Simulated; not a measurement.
Start from Be in the hcp (Mg type) structure (space group P6_3/mmc, No. 194; a = 2.257 Å, c = 3.553 Å).

Perturbation: every Be is replaced by Ca; the structure is relaxed again.

Levels (PAW): PBEsol (420 eV, no SOC); r2SCAN (500 eV, no SOC).

The geometry is relaxed with PBEsol.

| Property | Value |
|---|---|
| PBEsol pressure | 0.0 GPa |

**Question.** Predict the pressure from r2SCAN.

**Answer.** The pressure goes from zero to 1.2 GPa.

Single points use the geometry relaxed with PBEsol. Their cutoffs differ, which shifts pressures a little. Whether these cells are dynamically stable was not tested. This is not the structure that Ca has at room temperature and ambient pressure.
